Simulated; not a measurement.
End structure of O on the 1x1 (0001) surface of hexagonal WC (cut with top plane W), one in a 1x1 cell, started at the site 'over C at depth 1.4 Å':

Host crystal: hexagonal WC, a metal or without a clear band gap (PBE).

```
CELL_PARAMETERS angstrom
      2.92206     0.00000     0.00000
     -1.46103     2.53057     0.00000
      0.00000     0.00000    28.00000
ATOMIC_POSITIONS crystal
  W  0.00000 0.00000 0.34912
  C  0.66667 0.33333 0.39763
  W  0.00000 0.00000 0.44911
  C  0.66667 0.33333 0.49964
  W  0.00000 0.00000 0.55095
  C  0.66667 0.33333 0.60161
  W  0.00000 0.00000 0.65193
  O  0.66667 0.33333 0.69505
```

Model: 8-atom slab, 8.4 Å thick at the start under the adsorbate (thin: gaps and levels are the slab's own), 12x12x1 mesh, Fermi-Dirac 0.1 eV, dipole correction, 3 atoms held, the rest relaxed; symmetry of the start imposed; no spin, no spin-orbit, no U, no dispersion correction. At the end it is bonded to 3 W. In PBE it is, or lies within 0.03 eV of, the lowest of the starts that converged.

A negative adsorption energy means that the adsorbate is more stable on the surface than in its reference.

Task: What is the computed work function of the top face (PBE)?

Result: 6.91 eV

Task: Estimate the adsorption energy against ½ O2(g) that PBE returns for this input.

Result: -4.43 eV

Task: What is the computed change of the work function (PBE)?

Result: 2.01 eV

Task: What is the computed change of the step from the bottom to the top vacuum level, against the clean slab (PBE)?

Result: 1.98 eV
